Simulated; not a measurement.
Base system: Bi in the A7 type structure (space group R-3m, No. 166; layered).

```yaml
crystal:
  lattice:
    - [2.26080, 1.30527, 4.00940]
    - [-2.26080, 1.30527, 4.00940]
    - [0.00000, -2.61055, 4.00940]
  atoms:
    - { symbol: Bi, position: [0.23374, 0.23374, 0.23374] }
    - { symbol: Bi, position: [0.76626, 0.76626, 0.76626] }
```

The values are results of r2SCAN+rVV10, scalar-relativistic without spin-orbit coupling, earlier PAW set, not measurements.

Base values:

Space group: R-3m (No. 166)
Magnetic state: not spin-polarised

It is then changed as follows: full substitution Bi → Co; the structure is relaxed again.

Tabulated Pauling electronegativity and covalent radius: Bi 2.02, 1.48 Å; Co 1.88, 1.26 Å.

Question: How does this affect the space group?

Answer: The space group changes from R-3m (No. 166) to Fm-3m (No. 225).

Question: Estimate the effect on the magnetic state.

Answer: The magnetic state goes from not spin-polarised to ferromagnetic.

Other magnetic orders, which the real material may have, were not ruled out. No phonon test of stability was made. This is not the structure that Co has at room temperature and ambient pressure.
